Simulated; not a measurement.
A 32-atom cell of Al(As,N) started in the zinc blende structure, site fractions As 0.812, N 0.188, short-range order -0.09 among the nearest mixed sites of the first mixed sublattice (0 is random, a negative value favours unlike neighbours), space group C2 at the end. The mixed sublattice has 16 sites.

The mixing enthalpy is taken against the end members in the zinc blende type (which need not be the stable form of AlN), relaxed in the same cell and mesh.

Level of theory: PBE (plane waves to 420 eV, PAW). Scalar-relativistic, without spin–orbit coupling; PBE gaps are too small against experiment. Its k-point mesh 3×3×3, Fermi–Dirac width 0.01 eV.

| cell | energy at zero smearing (eV) |
|---|---|
| AlAs | -86313.852 |
| AlN | -14787.376 |
| Al16As13N3 | -72897.921 |

Q: Work out the mixing enthalpy per mixed site and the interaction parameter Ω of a regular solution.

A: With x = 3/16 of the second end member, ΔH = [-72897.921 − 13/16 × (-86313.852) − 3/16 × (-14787.376)] / 16 = 294.8 meV against the separate end members. Ω = ΔH / x(1 − x) = 1935 meV.
